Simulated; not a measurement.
Cubic perovskite CsCdCl3, treated with r²SCAN (plane waves, PAW).

Numerical settings: plane-wave cutoff 560 eV, 8×8×8 k mesh, Fermi–Dirac smearing 0.01 eV, scalar-relativistic PAW data made under PBE.

Response to compression and expansion:

```
V (Å³/atom)  P (GPa)  direct gap at Γ (eV)  smallest gap on the k mesh (eV)
-----------  -------  --------------------  -------------------------------
27.329          2.56                 3.274                            2.593
27.911          1.60                 3.177                            2.557
28.492          0.75                 3.082                            2.521
29.074          0.00                 2.989                            2.483
29.655         -0.67                 2.899                            2.444
30.237         -1.27                 2.812                            2.405
30.818         -1.80                 2.727                            2.365
```

The fundamental gap (2.48 eV at the equilibrium volume, with added k points) lies elsewhere than Γ–Γ.

Note: CsCdCl3 crystallises as a hexagonal perovskite, so this cubic cell is a hypothetical phase. Its symmetry was held at every volume, so it can also be a saddle point above a distorted cell.

Spin–orbit coupling is not included.
